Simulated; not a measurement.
A periodic cell of Ta (bcc) whose third vector is tilted, so that it holds one planar fault; atoms relaxed along the normal.

```
CELL_PARAMETERS angstrom
      2.87554     0.00000     0.00000
      0.00000     4.69574     0.00000
      2.63591     0.00000    16.26651
ATOMIC_POSITIONS crystal
  Ta 0.32289 0.50000 0.37502
  Ta 0.06601 0.00000 0.29163
  Ta 0.80875 0.50000 0.20864
  Ta 0.55235 0.00000 0.12471
  Ta 0.29458 0.50000 0.04228
  Ta 0.12209 0.00000 0.95772
  Ta 0.86432 0.50000 0.87529
  Ta 0.60792 0.00000 0.79136
  Ta 0.35066 0.50000 0.70837
  Ta 0.09377 0.00000 0.62498
  Ta 0.83675 0.50000 0.54173
  Ta 0.57992 0.00000 0.45827
```

k-points: Γ-centred 14×9×3 mesh; occupations: Fermi-Dirac, 0.10 eV; spin polarisation not allowed. No spin-orbit coupling.

Question: By how much is the crystal slipped, and what fault energy does PBE give against the unslipped cell?

Answer: On the {112} plane the upper crystal moved by 11/12 of 1/2<111>, a shift of (2.64, 0.00) Å; the fault energy is 93 mJ/m² at the held height of the stack.
